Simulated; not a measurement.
Strongest site found for several adsorbates on ScAl3 (111) (3 Al + Sc on top).

Host crystal: ScAl3, a metal or without a clear band gap (PBE).

The numbers are results of PBE (plane waves to 420 eV, PAW), not measurements.

Counted are starts at which the adsorbate stayed whole and on top. Thin slabs; no dispersion, zero-point or thermal terms; negative values mean binding.

```csv
"adsorbate, area an adsorbate",reference,bonded to,E_ads (eV),shortest bond to the host (Å)
"F, 29 Å²",½ F2(g),2 Al + Sc,-4.18,2.08
"CO, 29 Å²",CO(g),Sc,…,2.24
"Cl, 29 Å²",½ Cl2(g),2 Al + Sc,-2.35,…
"S, 29 Å²",⅛ S8(g),2 Al + Sc,-2.31,2.34
"H, 29 Å²",½ H2(g),2 Al + Sc,…,…
```

Q: Some entries are withheld; supply them.

A: 
- CO, 29 Å², E_ads (eV): -1.06
- Cl, 29 Å², shortest bond to the host (Å): 2.55
- H, 29 Å², E_ads (eV): -0.36
- H, 29 Å², shortest bond to the host (Å): 1.90
